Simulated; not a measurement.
A structure of PtS2 on MoTe2 (MoTe2 trigonal-prismatic (1H); PtS2 octahedral (1T); the planes next to the gap being Te below and S above; layers strained to one cell) off equilibrium:

```
CELL_PARAMETERS angstrom
      3.50361     0.00000     0.00000
     -1.75181     3.03422     0.00000
      0.00000     0.00000    27.18000
ATOMIC_POSITIONS crystal
  Te 0.66667 0.33333 0.33113
  Mo 0.33333 0.66667 0.39772
  Te 0.66667 0.33333 0.46431
  S  0.33333 0.66667 0.57837
  Pt 0.66667 0.33333 0.62362
  S  0.00000 0.00000 0.66887
```

Calculation: PBE (plane waves to 420 eV, PAW). Spin–orbit coupling is left out; the runs are not spin-polarised. Its k-point mesh 9×9×1, Fermi–Dirac width 0.01 eV. A dipole correction is on.

**Question.** What forces act on the atoms (eV/Å, in the order given)?

**Answer.** 
| atom | Fx | Fy | Fz |
|---|---|---|---|
| Te1 | 0.000 | 0.000 | -0.234 |
| Mo2 | 0.000 | 0.000 | -0.071 |
| Te3 | 0.000 | 0.000 | 0.120 |
| S4 | 0.000 | 0.000 | -0.407 |
| Pt5 | 0.000 | 0.000 | 0.028 |
| S6 | 0.000 | 0.000 | 0.564 |
